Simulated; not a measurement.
Spinel CoV2O4, treated with BLYP (plane waves, PAW).

Settings: plane-wave cutoff 520 eV, 12×12×12 k mesh, Fermi–Dirac smearing 0.05 eV, spin-polarised (started from parallel moments, settled in a ferrimagnetic state with V moments opposite to Co; a negative total means that V outweighs Co), scalar-relativistic PAW data made under PBE.

The cell is scaled about its equilibrium volume:

```json
[
 {"V (Å³/atom)": "10.429", "P (GPa)": "7.37", "moment (μB per cell of 14 atoms)": "-1.96"},
 {"V (Å³/atom)": "10.646", "P (GPa)": "3.50", "moment (μB per cell of 14 atoms)": "-1.98"},
 {"V (Å³/atom)": "10.864", "P (GPa)": "0.00", "moment (μB per cell of 14 atoms)": "-1.99"},
 {"V (Å³/atom)": "11.081", "P (GPa)": "-3.15", "moment (μB per cell of 14 atoms)": "-2.00"},
 {"V (Å³/atom)": "11.298", "P (GPa)": "-5.98", "moment (μB per cell of 14 atoms)": "-2.00"}
]
```

Note: the magnetic order is the one the run settled in, not searched for or taken from measurement; functionals without U or exact exchange can leave correlated insulators metallic, so the missing gap need not be real.
